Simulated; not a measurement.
Starting geometry of a relaxation of a model of amorphous Sn$_{26}$O$_{30}$, as a machine-learned potential (CHGNet) left it. It is a model cell: composition and starting density were chosen by hand, and all elements were melted together. Formal charges balance if some of the tin is Sn(IV) beside Sn(II).

```xyz
56
Lattice="10.0125 0.0000 0.0000 0.0000 10.0125 0.0000 0.0000 0.0000 10.0125" Properties=species:S:1:pos:R:3 pbc="T T T"
Sn     3.5719     6.5229     9.7296
Sn     2.1340     3.9488     7.7296
Sn     4.0046     7.9578     3.6772
Sn     9.9980     6.8076     8.2771
Sn     7.3595     3.0361     0.9826
Sn     6.2590     6.3942     1.9615
Sn     2.0408     2.6989     4.2771
Sn     2.4756     4.8247     1.9600
Sn     8.4492     9.8268     7.9376
Sn     3.9979     1.5206     1.0459
Sn     5.1724     9.2222     7.9669
Sn     6.8866     6.1916     8.4925
Sn     6.7275     9.7408     1.1461
Sn     8.6465     1.2730     4.1683
Sn     5.4640     5.0289     5.5466
Sn     0.4120     2.5569     0.0963
Sn     1.2802     6.6633     5.2946
Sn     9.7117     7.2943     1.8421
Sn     1.4134     9.8124     2.8642
Sn     5.2201     1.1417     4.6345
Sn     7.3372     7.9026     4.9899
Sn     2.2641     9.8668     6.3733
Sn     8.8429     4.5429     3.9955
Sn     8.5001     3.2371     7.0274
Sn     5.1580     3.1739     8.3947
Sn     1.6677     9.5861     9.5835
O      2.7849     0.6087     4.3245
O      0.6537     8.1178     3.6514
O      5.8070     6.4295     3.9572
O      9.9161     7.7449     6.4168
O      2.3863     1.6692     9.7082
O      0.5114     1.5978     3.1113
O      4.4079     5.5886     1.4913
O      5.5607     9.0661     4.6220
O      0.2104     9.3185     1.2374
O      7.5254     5.1049     1.1536
O      9.6464     2.8788     5.3262
O      7.6472     1.4151     6.9239
O      3.0453     2.8340     2.3557
O      9.9937     0.8489     8.8350
O      4.2216     0.5580     6.7298
O      5.3655     0.8079     2.4115
O      5.2507     3.0954     0.4965
O      7.7151     2.9478     3.2275
O      7.5717     4.5363     5.6885
O      1.7051     5.9570     7.3614
O      2.9254     7.9816     5.5711
O      5.2065     0.4260     9.6713
O      7.2008     3.9463     8.4468
O      4.9192     5.3485     8.6018
O      2.9125     9.7563     1.5213
O      0.0925     3.6205     8.2230
O      7.8388     7.6202     2.6732
O      2.3033     4.6724     9.8510
O      6.1474     6.7719     6.5761
O      5.6326     7.9707     0.8839
```

Calculation: PBE, scalar-relativistic without spin-orbit coupling (plane waves to 420 eV, PAW). Sampling: the zone centre alone; Fermi-Dirac width 0.02 eV; no spin polarisation. The cell may change its volume, not its shape.

Cut-offs for bonds: Sn-Sn 3.06 Å, Sn-O 2.64 Å, O-O 1.58 Å. Two cations that share two anions don't count as bonded, nor two that share one unless they lie closer than Sn-Sn 2.97 Å.

Question: What does the relaxation do?

Answer: The energy falls by 60 meV/atom in 34 steps, and the largest force component goes from 1.04 to 0.026 eV/Å. The run converged. The volume changes by +12.1 %, to 1125.0 Å³ (the energy change holds a step of up to some meV/atom where a fresh plane-wave basis is taken at the new cell). Stress components of up to 1.0 GPa stay. Mean coordination at one set of cut-offs (metal atoms count anions alone where O, N, F or Cl are present): Sn 3.42 to 3.38, O 2.97 to 2.93.

Question: How do the atoms move (Å, apart from the cell's own change and a common shift)?

Answer: 
```tsv
atom	dx	dy	dz
Sn17	-1.15	1.16	0.67
Sn3	-0.81	-0.65	1.29
O30	-0.62	0.87	1.26
O28	1.28	-0.15	-0.10
O47	-0.90	0.63	0.65
O46	-1.15	0.38	0.04
O34	-0.74	-0.58	-0.15
Sn4	-0.28	0.33	0.76
Sn2	-0.22	0.79	-0.22
Sn22	0.10	0.76	0.10
O38	0.69	-0.04	-0.25
Sn21	-0.65	-0.22	-0.13
Sn20	-0.05	-0.61	-0.31
Sn15	0.31	-0.48	-0.30
O56	0.24	-0.37	-0.41
O55	-0.12	-0.53	-0.22
Sn9	-0.20	0.41	0.37
O50	0.46	0.05	0.34
Sn1	0.50	0.26	-0.10
O29	0.23	-0.44	-0.13
O54	0.18	0.29	-0.38
Sn18	-0.18	0.13	0.45
Sn12	0.17	-0.20	-0.43
Sn8	0.05	-0.08	-0.45
O44	0.38	-0.19	-0.16
Sn7	0.27	0.02	-0.36
O35	0.11	-0.11	0.42
O53	-0.39	0.18	-0.10
O40	-0.09	0.03	0.43
O49	0.12	-0.02	-0.42
Sn19	0.38	-0.05	0.05
O32	0.35	-0.14	0.08
O45	0.28	-0.08	-0.22
O39	0.16	-0.04	-0.32
O43	0.13	-0.27	-0.17
Sn14	0.34	-0.05	-0.01
Sn24	0.24	0.00	-0.23
Sn23	0.22	-0.17	-0.18
Sn16	0.23	0.08	-0.22
O36	-0.09	-0.17	0.26
O48	-0.14	-0.29	0.00
O27	0.28	0.12	-0.08
O42	-0.05	-0.24	-0.19
Sn13	-0.11	-0.26	-0.12
O52	0.18	-0.07	-0.24
Sn26	-0.20	0.00	0.21
O33	-0.14	0.24	-0.04
O37	0.17	0.04	-0.22
Sn10	0.04	-0.13	-0.20
Sn25	0.03	0.24	0.02
O31	0.01	-0.16	-0.15
O51	-0.04	0.08	-0.18
O41	0.07	-0.13	0.04
Sn6	-0.07	-0.11	-0.06
Sn5	0.11	-0.05	0.05
Sn11	0.10	-0.01	-0.04
```
